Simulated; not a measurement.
Cell and atoms of molten hafnium silicate (Si24O50Hf): The frame is taken from the liquid, at a set temperature of 3500 K (mean kinetic temperature of the stretch 3582 K), run with the CHGNet potential and a short-range wall. O atoms were pushed apart under 1.9 Å during the dynamics, to hinder bonds among them. The volume is set by the preparation, not predicted. It is a model cell: composition and starting density were chosen by hand, and all elements were melted together. The stretch lasted under a few ps.

```
HfO50Si24
1.0
   10.40485     0.00000     0.00000
    0.00000    10.40485     0.00000
    0.00000     0.00000    10.40485
Si O Hf
24 50 1
Direct
  0.24876   0.99609   0.55479
  0.56615   0.42873   0.85115
  0.38309   0.39929   0.30049
  0.63384   0.15164   0.69828
  0.77001   0.88419   0.58416
  0.68743   0.03569   0.94795
  0.91004   0.44453   0.21649
  0.25301   0.90037   0.83040
  0.33104   0.58351   0.00216
  0.15093   0.81664   0.11212
  0.25611   0.29797   0.92895
  0.08461   0.20910   0.14909
  0.73487   0.79155   0.29092
  0.48474   0.20072   0.11659
  0.75066   0.53316   0.93845
  0.66339   0.59642   0.66268
  0.27397   0.03335   0.26576
  0.40571   0.26282   0.68424
  0.97514   0.06060   0.90721
  0.64751   0.51744   0.39840
  0.15211   0.55340   0.26148
  0.02877   0.04588   0.65963
  0.19385   0.70653   0.49709
  0.58227   0.75869   0.03153
  0.31099   0.49317   0.17195
  0.60124   0.88873   0.93182
  0.22247   0.89155   0.22557
  0.48837   0.12495   0.65919
  0.66410   0.49503   0.54619
  0.36665   0.39364   0.57283
  0.66017   0.66953   0.34834
  0.23084   0.22054   0.80867
  0.70869   0.37329   0.95953
  0.24256   0.99311   0.96562
  0.92366   0.96103   0.59681
  0.20671   0.65674   0.08869
  0.44987   0.25576   0.25851
  0.14344   0.11126   0.58848
  0.40680   0.03524   0.17722
  0.62096   0.63618   0.93629
  0.68744   0.00732   0.62989
  0.84728   0.01642   0.95862
  0.66255   0.15060   0.84903
  0.62417   0.11250   0.08571
  0.10935   0.63628   0.37504
  0.79577   0.47728   0.34154
  0.31596   0.07059   0.41437
  0.77182   0.55719   0.77205
  0.47602   0.46114   0.00420
  0.70119   0.75469   0.64030
  0.23492   0.41651   0.36594
  0.02104   0.52492   0.18572
  0.33577   0.65318   0.47609
  0.42526   0.72233   0.02100
  0.32676   0.95674   0.68988
  0.25149   0.73620   0.83605
  0.77741   0.89441   0.39062
  0.02676   0.10468   0.04942
  0.98248   0.14963   0.77194
  0.04662   0.93814   0.84248
  0.18002   0.86532   0.48449
  0.61730   0.31807   0.69402
  0.50534   0.49137   0.35616
  0.35661   0.21062   0.01752
  0.66402   0.80842   0.15467
  0.52340   0.56705   0.75880
  0.13288   0.61816   0.61912
  0.41455   0.37353   0.80686
  0.99571   0.85732   0.13745
  0.13909   0.30080   0.02430
  0.16058   0.14705   0.26488
  0.95796   0.29919   0.20041
  0.86088   0.54747   0.05872
  0.27480   0.49321   0.90039
  0.30479   0.54179   0.64914
```

Computed with PBE, scalar-relativistic without spin-orbit coupling (plane waves to 420 eV, PAW). Sampling: the zone centre alone; Fermi-Dirac width 0.1 eV; no spin polarisation.

Problem. What static pressure (without the ions' kinetic part) does the frame have on this sampling and cutoff?

Solution. -3.99 GPa

Problem. Give the DFT forces beside those of the CHGNet potential, and the mean absolute difference of the components.

Solution. 
| atom | Fx | Fy | Fz | Fx CHGNet | Fy CHGNet | Fz CHGNet |
|---|---|---|---|---|---|---|
| Si1 | 2.24 | -0.26 | -3.87 | 1.83 | 0.23 | -3.52 |
| Si2 | -3.50 | -1.57 | 2.72 | -2.87 | -1.36 | 1.62 |
| Si3 | -1.95 | 2.01 | -1.67 | -0.95 | 1.55 | -1.05 |
| Si4 | 1.19 | 0.95 | -0.17 | 1.44 | -0.02 | -0.65 |
| Si5 | 1.20 | 2.56 | -2.26 | 1.27 | 2.46 | -1.99 |
| Si6 | -0.86 | -1.93 | 3.93 | -0.95 | -1.88 | 3.51 |
| Si7 | -8.70 | -2.41 | -0.52 | -8.90 | -1.96 | 0.23 |
| Si8 | -1.20 | -1.58 | 3.42 | -1.19 | -1.66 | 1.96 |
| Si9 | 3.90 | 1.60 | 4.74 | 4.13 | 1.59 | 4.49 |
| Si10 | -3.15 | 0.70 | -0.62 | -1.94 | 0.63 | -1.03 |
| Si11 | 3.32 | 3.33 | 2.97 | 3.12 | 2.67 | 2.53 |
| Si12 | -2.27 | 1.36 | -3.99 | -2.31 | 1.45 | -4.01 |
| Si13 | -1.46 | -1.64 | -1.21 | -1.42 | -1.79 | -0.80 |
| Si14 | -2.47 | -6.36 | -0.90 | -1.61 | -5.87 | -1.24 |
| Si15 | 2.19 | -0.22 | 2.22 | 0.99 | 0.07 | 1.41 |
| Si16 | 0.06 | 0.38 | 3.95 | -0.20 | 0.58 | 3.65 |
| Si17 | 3.10 | 0.14 | -1.42 | 2.76 | 0.17 | -0.55 |
| Si18 | -0.50 | 3.18 | 1.22 | -0.96 | 2.39 | 0.99 |
| Si19 | 4.93 | 1.57 | 0.37 | 4.56 | 1.73 | 0.14 |
| Si20 | 2.95 | 1.66 | -3.56 | 2.78 | 2.21 | -3.34 |
| Si21 | 6.01 | -4.16 | -3.13 | 4.84 | -4.31 | -2.70 |
| Si22 | -2.32 | 0.85 | 6.20 | -1.83 | 0.97 | 5.89 |
| Si23 | -2.63 | -0.12 | -1.23 | -2.10 | -0.42 | -1.10 |
| Si24 | -2.59 | 0.56 | -3.74 | -1.79 | 0.40 | -3.78 |
| O25 | 0.11 | -0.08 | 0.98 | -0.17 | 0.10 | 1.00 |
| O26 | 1.71 | 2.13 | 0.61 | 1.71 | 2.28 | 0.52 |
| O27 | 0.58 | -0.48 | 1.12 | 0.53 | -0.15 | 0.98 |
| O28 | -3.76 | 1.32 | -0.83 | -3.72 | 1.99 | -0.63 |
| O29 | 0.29 | 1.24 | 1.47 | 0.37 | 1.22 | 1.57 |
| O30 | 0.96 | -5.79 | 0.15 | 0.99 | -5.13 | 0.17 |
| O31 | 0.31 | 0.28 | 0.91 | 0.12 | 0.16 | 0.96 |
| O32 | 0.94 | -1.38 | -6.35 | 1.16 | -1.04 | -6.23 |
| O33 | -2.04 | 3.44 | -3.33 | -2.33 | 3.57 | -3.31 |
| O34 | 0.94 | -3.69 | -2.18 | 0.56 | -3.94 | -1.31 |
| O35 | -2.86 | -3.01 | -1.45 | -2.65 | -3.19 | -1.55 |
| O36 | -2.58 | 3.45 | 1.33 | -2.55 | 3.63 | 1.15 |
| O37 | 0.08 | 3.40 | 1.02 | -0.17 | 3.67 | 0.72 |
| O38 | 1.03 | -0.82 | -1.18 | 0.95 | -1.07 | -1.24 |
| O39 | -0.27 | 2.19 | 0.48 | -0.41 | 1.69 | 0.26 |
| O40 | 4.41 | 0.43 | 2.71 | 4.60 | 0.42 | 3.85 |
| O41 | -0.17 | 1.61 | 0.49 | -0.48 | 2.28 | 0.70 |
| O42 | -8.36 | -1.66 | 0.55 | -8.44 | -1.62 | 0.44 |
| O43 | 0.12 | -1.30 | -0.61 | 0.27 | -1.71 | -0.32 |
| O44 | -0.65 | 1.21 | -1.09 | -0.98 | 1.34 | -0.84 |
| O45 | -0.27 | 3.61 | 2.35 | -0.21 | 3.46 | 2.03 |
| O46 | 1.25 | -1.73 | -2.35 | 1.78 | -2.23 | -2.88 |
| O47 | -0.37 | -2.54 | 4.12 | -0.32 | -2.77 | 3.76 |
| O48 | 0.38 | -0.80 | 0.94 | 0.80 | -1.01 | 1.08 |
| O49 | 1.46 | 0.36 | -0.98 | 1.06 | 0.55 | -0.66 |
| O50 | 0.47 | -0.13 | -1.18 | 0.39 | -0.52 | -1.16 |
| O51 | 0.05 | 0.34 | -0.77 | 0.19 | 0.31 | -1.07 |
| O52 | 7.12 | 3.80 | 0.84 | 7.68 | 4.19 | 0.76 |
| O53 | 1.24 | -0.50 | 2.61 | 1.02 | -0.21 | 2.48 |
| O54 | 0.75 | -0.28 | 1.17 | 0.30 | -0.19 | 1.38 |
| O55 | -2.15 | -0.40 | -0.17 | -2.25 | -0.70 | 0.52 |
| O56 | 0.63 | 3.10 | -1.11 | 0.51 | 3.21 | -0.52 |
| O57 | 0.31 | 0.58 | 3.54 | 0.33 | 0.81 | 3.58 |
| O58 | 0.11 | 0.05 | -0.06 | 0.27 | -0.04 | 0.25 |
| O59 | -1.24 | 0.21 | -0.36 | -1.18 | -0.10 | 0.05 |
| O60 | 1.77 | -1.22 | -3.90 | 2.24 | -0.88 | -3.93 |
| O61 | 0.08 | 0.09 | 1.82 | 0.06 | 0.22 | 1.71 |
| O62 | -0.17 | -1.43 | 0.21 | -0.35 | -0.89 | 0.85 |
| O63 | -1.72 | -2.20 | -1.01 | -2.07 | -2.63 | -1.49 |
| O64 | 3.01 | 1.34 | 0.60 | 3.25 | 1.72 | 0.94 |
| O65 | 0.72 | 0.27 | 0.67 | 0.26 | -0.06 | 0.21 |
| O66 | 1.46 | 0.18 | -4.02 | 1.20 | -0.36 | -4.18 |
| O67 | 0.86 | 0.69 | -1.01 | 0.81 | 0.69 | -0.76 |
| O68 | 1.43 | -4.06 | -1.88 | 1.73 | -4.16 | -1.51 |
| O69 | 2.63 | -2.02 | -0.91 | 2.45 | -1.97 | -0.99 |
| O70 | -1.36 | 1.02 | 2.71 | -1.30 | 1.40 | 3.11 |
| O71 | 0.17 | -0.05 | -0.53 | 0.10 | -0.06 | -0.83 |
| O72 | -0.07 | -0.99 | 0.79 | -0.13 | -1.18 | 0.67 |
| O73 | -2.90 | -0.89 | -1.07 | -3.02 | -1.02 | -1.24 |
| O74 | -4.44 | -2.52 | -2.84 | -4.61 | -2.54 | -2.58 |
| Hf75 | 0.52 | 3.04 | 3.51 | 0.98 | 2.60 | 2.85 |
(forces in eV/Å)
Mean absolute difference 0.293 eV/Å against an r.m.s. DFT component of 2.36 eV/Å.
